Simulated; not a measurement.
Start from MgO in the rock salt structure (space group Fm-3m, No. 225; a = 4.2537 Å). Axes: x, y, z lie along the cube axes.

All numbers come from PBE, no SOC.

For the base:

```
Item        Value
--------  -------
Band gap  4.46 eV
```

It is then changed as follows: compressive biaxial strain of 0.50 % in the plane normal to [001], as in epitaxy on a mismatched substrate; the out-of-plane cell vector and the atoms relax.

**Question.** How does this affect the out-of-plane strain?

**Answer.** The out-of-plane strain comes out as +0.34 %.

**Question.** Estimate the effect on the band gap.

**Answer.** The band gap increases by 0.05 eV to 4.51 eV.

Stability against distortions was not tested.
